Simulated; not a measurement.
```xyz
16
Lattice="0.0215 5.7529 5.7850 5.7529 0.0215 5.7850 5.7745 5.7745 0.0000" Properties=species:S:1:pos:R:3 pbc="T T T"
Si     0.0000     0.0000    -0.0233
Si     2.8872     2.8872     0.1476
Si     2.9510     0.0862     2.8311
Si     5.6883     2.8235     2.8311
Si     0.0862     2.9510     2.8311
Si     2.8235     5.6883     2.8311
Sn     2.8872     2.8872     5.7791
Sn     5.7745     5.7745     5.9435
Si     1.4563     1.4563     1.4354
Si     4.3182     4.3182     1.4354
Si     4.3901     1.3843     4.2582
Sn     7.2700     4.2790     4.2600
Si     1.3843     4.3901     4.2582
Sn     4.2790     7.2700     4.2600
Si     4.3228     4.3228     7.3856
Si     7.2261     7.2261     7.3856
```

The mixing enthalpy is taken against the end members in the diamond type, relaxed in the same cell and mesh.

Calculation: PBE (plane waves to 420 eV, PAW). Scalar-relativistic, without spin–orbit coupling. Its k-point mesh 4×4×4, Fermi–Dirac width 0.01 eV.

Question: Give the composition and order of this alloy cell, and its volume, bond lengths, mixing enthalpy and gap.

Answer: A 16-atom cell of (Si,Sn) started in the diamond structure, site fractions Si 0.750, Sn 0.250, short-range order 0.00 in the first shell of the mixed sites (0 is random, a negative value favours unlike neighbours), space group Imm2 at the end, an ordered arrangement that its symmetry holds.
- volume per atom: 23.93 Å³
- Si–Si bonds: 2.428 Å on average, from 2.374 to 2.524 (18)
- Si–Sn bonds: 2.572 Å on average, from 2.509 to 2.614 (12)
- Sn–Sn bonds: 2.703 Å on average, from 2.703 to 2.703 (2)
- mixing enthalpy per site of the mixed sublattice: 146 meV
- departure of the mean lattice parameter from Vegard's line: under 0.15 %, inside the noise of the relaxations
- PBE gap over the mesh and listed points off it: 0.20 eV
